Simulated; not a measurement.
The reference is ZrO₂ in the fluorite structure (space group Fm-3m, No. 225; a = 5.0641 Å).

Modification: a fraction x = 0.25 of the O sites is given to C, ordered in a cell of 6 atoms (starting symmetry R3m) and fully relaxed.

The other end (x = 1) is ZrC$_{2}$ in the fluorite structure (space group Fm-3m, No. 225; a hypothetical phase, not in the database extracts checked): 12.36 Å³/atom, gap zero; this end may not be an ambient phase.

Levels (PAW): PBEsol (420 eV, no spin-orbit coupling); r2SCAN (500 eV, scalar-relativistic without spin-orbit coupling).

The geometry is relaxed with PBEsol.

```
Item               Value
---------------  -------
PBEsol pressure  0.0 GPa
```

Q: What does r2SCAN give at this geometry for the pressure?

A: The pressure goes from zero to 4.3 GPa.

Single points use the geometry relaxed with PBEsol. Their cutoffs differ, which shifts pressures a little. Each cell is one ordered arrangement of few atoms, which overstates ordering effects compared with a random alloy. Stability against distortions was not tested. All final runs are without spin polarisation. ZrC2 has a high density of states at the Fermi level and may be magnetic at this level. This is not the structure that ZrO2 has at room temperature and ambient pressure.
